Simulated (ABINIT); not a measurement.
Input and output of a self-consistent single point for Co (Fm-3m, 1 atom in the cell) (ABINIT).

Method of the run: LDA (PW92), norm-conserving pseudopotentials (PseudoDojo nc-sr-04 LDA standard) (plane waves; ABINIT 10.0.3).

The change in words: lattice scaled by 0.98. Reference geometry:
```yaml
crystal:
  lattice:
    - [0.00000, 1.73997, 1.73997]
    - [1.73997, 0.00000, 1.73997]
    - [1.73997, 1.73997, 0.00000]
  atoms:
    - { symbol: Co, position: [0.00000, 0.00000, 0.00000], spin: 3.0 }
```
(The spins are starting values, not results.)

Reference input (self-consistent single point, DFT, LDA (PW92), plane waves, norm-conserving pseudopotentials (PseudoDojo nc-sr-04 LDA standard)): pseudos = [Co.upf]; ecut = 96 Ry; nsppol = 2; occopt = 3; tsmear = 0.00367493 Ha; ngkpt = 13 13 13; nshiftk = 1; shiftk = 0 0 0; potentials = PseudoDojo nc-sr-04 LDA standard; nband = 15; kptopt = 1; nstep = 60. This run's input differs from it in these lines:

```diff
@@ -5,5 +5,5 @@
 rprim
-         0.0000000000    3.2880610959    3.2880610959
-         3.2880610959    0.0000000000    3.2880610959
-         3.2880610959    3.2880610959    0.0000000000
+        -0.0000000000    3.2223005165    3.2223005165
+         3.2223005165   -0.0000000000    3.2223005165
+         3.2223005165    3.2223005165   -0.0000000000
 natom 1
```

Log, with long lists cut:

```
--- !BeginCycle
solver: {iscf: 7, nstep: 60, nline: 4, wfoptalg: 0, }
tolerances: {tolvrs: 1.00E-10, }
...

     iter   Etot(hartree)     deltaE(h) residm    vres2    magn
 ETOT  1  -152.77639958874    -1.53E+02 4.31E-01 3.54E+01 1.749
 ETOT  2  -152.82068214913    -4.43E-02 1.54E-02 8.16E+01 1.571
 ETOT  3  -152.83209321457    -1.14E-02 1.59E-03 1.20E+00 1.568
 ETOT  4  -152.83229719492    -2.04E-04 1.98E-03 3.89E-03 1.534
 ETOT  5  -152.83230366159    -6.47E-06 1.25E-03 1.47E-03 1.522
 ETOT  6  -152.83230711735    -3.46E-06 1.36E-03 4.27E-05 1.507
 ETOT  7  -152.83230721456    -9.72E-08 1.03E-03 1.79E-06 1.504
 ETOT  8  -152.83230721708    -2.52E-09 6.85E-04 9.54E-09 1.504
 ETOT  9  -152.83230721708    -2.64E-12 6.56E-04 1.51E-10 1.504
 ETOT 10  -152.83230721708     2.27E-13 4.00E-04 3.15E-12 1.504
 At SCF step   10       vres2   =  3.15E-12 < tolvrs=  1.00E-10 =>converged.

 Cartesian components of stress tensor (hartree/bohr^3)
  sigma(1 1)= -1.10992738E-04  sigma(3 2)=  0.00000000E+00
  sigma(2 2)= -1.10992738E-04  sigma(3 1)=  0.00000000E+00
  sigma(3 3)= -1.10992738E-04  sigma(2 1)=  0.00000000E+00

 Integrated electronic and magnetization densities in atomic spheres:
 Radius=ratsph(iatom), smearing ratsm=  0.0000. Diff(up-dn)=approximate z local magnetic moment.
 Atom    Radius    up_density   dn_density  Total(up+dn)  Diff(up-dn)
    1   2.00000     8.445807     6.906246     15.352053     1.539561
  Sum:              8.445807     6.906246     15.352053     1.539561
 Total magnetization (from the atomic spheres):             1.539561
 Total magnetization (exact up - dn):                       1.503739

   [... lines left out ...]
 Fermi (or HOMO) energy (hartree) =   0.48537   Average Vxc (hartree)=  -0.56058
   [... lines left out ...]
total_energy        : -1.52832307217083E+02
total_energy_eV     : -4.15877857789348E+03
band_energy         : -1.23242625071902E+01
...

-Cartesian components of stress tensor (GPa)         [Pressure=  3.2655E+00 GPa]
- sigma(1 1)= -3.26551855E+00  sigma(3 2)=  0.00000000E+00
- sigma(2 2)= -3.26551855E+00  sigma(3 1)=  0.00000000E+00
- sigma(3 3)= -3.26551855E+00  sigma(2 1)=  0.00000000E+00

 Calculation completed.
```

The run converged in 10 iterations. Against the reference run the free energy drops by 16.4 meV/atom, the pressure goes from -11.32 to 3.27 GPa and the size of the net moment goes from 1.59 to 1.50 μB/atom.

The starting cell comes from a database of computed structures (which also holds hypothetical and non-ambient phases and stackings), without a prior relaxation at this level. Its lattice was rescaled by a random factor within 2.5 % of one. For this run, on top of that: lattice scaled by 0.98. With one magnetic atom in the cell only a parallel order is possible. With a pressure of about 3 GPa the cell is away from its equilibrium volume at this level.

Cost on one core of a shared machine: roughly 70 s.
